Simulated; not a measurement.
We look at the energy of the reaction as written. Reaction: 2 cell B → cell A. Negative: the products are lower in energy.

Cell A: a slab of Bi2Se3 (R-3m) cut along (0001), 10 atoms, hexagonal cell of 4.14 Å (14.9 Å²), symmetry P-3m1, 16.5 Å thick under 16 Å of vacuum, in-plane vectors held at the crystal's; planes from bottom to top: Se | Bi | Se | Bi | Se × 2 | Bi | Se | Bi | Se, in two layers with no bond between them; all atoms within 0.5 Å of the crystal's sites, so no reconstruction; spin state with PBE: run without spin, k-point mesh 8×8×1.
```
CELL_PARAMETERS angstrom
      4.14380     0.00000     0.00000
     -2.07190     3.58863     0.00000
      0.00000     0.00000    32.17953
ATOMIC_POSITIONS crystal
  Bi 0.66667 0.33333 0.41237
  Bi 0.66667 0.33333 0.58763
  Bi 0.33333 0.66667 0.70731
  Bi 0.00000 0.00000 0.29269
  Se 0.00000 0.00000 0.64734
  Se 0.33333 0.66667 0.53869
  Se 0.00000 0.00000 0.46131
  Se 0.66667 0.33333 0.75604
  Se 0.33333 0.66667 0.35266
  Se 0.66667 0.33333 0.24396
```

Cell B: a slab of Bi2Se3 (R-3m) cut along (0001), 5 atoms, hexagonal cell of 4.14 Å (14.9 Å²), symmetry P-3m1, 7.0 Å thick under 16 Å of vacuum, in-plane vectors held at the crystal's; planes from bottom to top: Se | Bi | Se | Bi | Se; all atoms within 0.5 Å of the crystal's sites, so no reconstruction; spin state with PBE: run without spin, k-point mesh 8×8×1.
```xyz
5
Lattice="4.1438 0.0000 0.0000 -2.0719 3.5886 0.0000 0.0000 0.0000 22.6940" Properties=species:S:1:pos:R:3 pbc="T T T"
Bi     2.0719     1.1962    13.2767
Bi     0.0000     0.0000     9.4172
Se     0.0000     0.0000    14.8475
Se     0.0000     2.3924    11.3470
Se     2.0719     1.1962     7.8465
```

Computed with an electronic-structure code (plane waves, PAW), the program's default PAW set, cutoff 420 eV, 500 eV for r2SCAN. The structures are at rest with PBE+D3(BJ), within the held lattices; other levels are single points on them. HSE06 runs on coarser k-point meshes, mended by the PBE difference between the two meshes. Neutral cells; Fermi-Dirac smearing of at most 0.05 eV in the solids, energies taken to zero width. The lattices are those relaxed with PBE+D3(BJ), so at other levels the solids can be strained, which adds to the spread. A dispersion term (D3(BJ), or D4 for r2SCAN) was computed beside these levels and is taken off wherever the name lacks it. Static lattices, no vibrational contributions. No structure search was made; lower ones may exist. The runs are scalar-relativistic, without spin-orbit coupling. Values are for these cell sizes.

Levels: PBE, PBE+D3(BJ), r2SCAN, r2SCAN+D4, HSE06, HSE06+D3(BJ).

**Question.** At which levels does the right-hand side lie lower?

**Answer.** uphill: PBE (0.06), HSE06 (0.06); downhill: PBE+D3(BJ) (-0.37), r2SCAN+D4 (-0.20), HSE06+D3(BJ) (-0.51); too close to call: r2SCAN (-0.01) (values in eV; within 0.05 eV of zero counts as too close to call). The levels span 0.57 eV, from HSE06+D3(BJ) (-0.51) to PBE (0.06). They disagree on the sign.

The program is a first-principles code.
